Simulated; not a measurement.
Start from SiO₂ (space group P4_12_12, No. 92; a = 5.0828 Å, c = 7.0981 Å).

All numbers come from PBE (PAW; 420 eV plane waves; no SOC), earlier PAW set.

Base values:

```
Item                                 Value
-----------------------------  -----------
Width of the top valence band      0.64 eV
Density                         2.18 g/cm³
Band gap                           5.52 eV
Gap character                  direct at Γ
```

Modification: Te takes the place of Si on all its sites, then cell and atoms are relaxed.

Tabulated Pauling electronegativity and covalent radius: Si 1.90, 1.11 Å; Te 2.10, 1.38 Å.

### Question
How does this affect the width of the top valence band, density, band gap and gap character?

### Answer
The width of the top valence band grows by 0.16 eV (0.64 eV → 0.80 eV); the density increases by 3.368 g/cm³, from 2.18 g/cm³ to 5.54 g/cm³; the band gap decreases by 2.67 eV (5.52 eV → 2.85 eV); the gap character becomes indirect, Γ–X (40 % along) → M–Γ (43 % along) (base: direct at Γ).

With Te present, leaving out spin-orbit coupling can change the band edges. Whether these cells are dynamically stable was not tested.
